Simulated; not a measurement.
A computed series for TiPbO3: pressure series

Consider TiPbO₃ in the cubic perovskite structure (space group Pm-3m, No. 221).

```
CELL_PARAMETERS angstrom
      3.96644     0.00000     0.00000
      0.00000     3.96644     0.00000
      0.00000     0.00000     3.96644
ATOMIC_POSITIONS crystal
  Pb 0.00000 0.00000 0.00000
  Ti 0.50000 0.50000 0.50000
  O  0.00000 0.50000 0.50000
  O  0.50000 0.50000 0.00000
  O  0.50000 0.00000 0.50000
```

Cell and atoms are relaxed at each pressure.

Calculations: Kohn–Sham DFT with the PBE functional, run with PAW and 420 eV plane waves, no spin-orbit coupling.

Computed cases, in order: P = −2 GPa; P = −1 GPa; 0 GPa (base); P = 3 GPa; P = 15 GPa; P = 30 GPa; P = 50 GPa; P = 75 GPa; P = 100 GPa.

Question: Between which two neighbouring cases does the gap turn between direct and indirect?

Answer: Between P = 3 GPa (1.64 eV, indirect, X → Γ) and P = 15 GPa (1.55 eV, direct at X). The whole series: P = −2 GPa: 1.67 eV, indirect, X → Γ; P = −1 GPa: 1.66 eV, indirect, X → Γ; 0 GPa (base): 1.66 eV, indirect, X → Γ; P = 3 GPa: 1.64 eV, indirect, X → Γ; P = 15 GPa: 1.55 eV, direct at X; P = 30 GPa: 1.44 eV, direct at X; P = 50 GPa: 1.27 eV, direct at X; P = 75 GPa: 1.06 eV, direct at X; P = 100 GPa: 0.85 eV, direct at X.

The lowest conduction band is nearly flat from Γ to X: at 3 GPa the indirect gap is 1.637 eV and the direct gap at X 1.642 eV. The turn is thus a matter of a few meV, and spin-orbit coupling, which is missing from these runs, could move it. Each relaxation kept the symmetry of its starting cell; stability was not tested. At ambient conditions the real material is tetragonal and ferroelectric, not cubic, and at high pressure it may take other phases. Run without spin polarisation: TiPbO3.
